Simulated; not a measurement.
Hypothetical R-3m LuCuSe2, element substitutions

Consider LuCuSe₂ (space group R-3m, No. 166; a = 3.967 Å, c = 18.389 Å (hexagonal axes); a hypothetical phase, not in the database extracts checked).

Each row replaces one element on all its sites; cell and atoms are relaxed.

Calculations: unnamed code, r2SCAN, PAW, cutoff 500 eV, no spin-orbit coupling.

| variant | lattice parameter a | band gap |
|---|---|---|
| base | 3.967 Å | 1.28 eV |
| Cu → Hg | 4.054 Å | zero |
| Lu → Hf | 3.666 Å | zero |
| Se → Ge | 4.041 Å | zero |
| Cu → Co | 3.954 Å | 1.21 eV |

Other magnetic orders, which the real material may have, were not ruled out. Whether these cells are dynamically stable was not tested. As relaxed here, LuHgSe2, HfCuSe2, LuCuGe2 and LuCoSe2 are hypothetical phases, not in the database extracts checked. Where the two band edges lie in opposite spin channels, the gap is a spin-flip gap. Spin-polarised in the final run: LuCoSe2, as a ferromagnet with 2 μB per formula unit; the other runs are not. An odd electron count without spin: LuHgSe2 and HfCuSe2. LuCuGe2 changed shape or symmetry markedly on relaxing and may have left the parent's structure type. HfCuSe2 has a high density of states at the Fermi level and may be magnetic at this level.
